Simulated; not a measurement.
**The (21-30) surface of hcp Zn in its 1x1 cell, outermost plane spacing 0.29 Å in the ideal cut**

Level of theory: PBE (plane waves to 420 eV, PAW).

Set-up: 26 atoms, 10.7 Å thick at the start; mesh 8x6x1; 0.1 eV smearing; dipole correction on; all atoms relaxed; held to the start's symmetry, so lower structures may exist; no spin, no spin-orbit, no U.

The surface energy (mean of both faces) is 0.83 J/m² and the surface energy before relaxation comes out as 1.00 J/m². The work function of the top face is 4.08 eV and the energy released by relaxation is 0.75 eV. The cost is about 40 core-minutes (a rough figure).
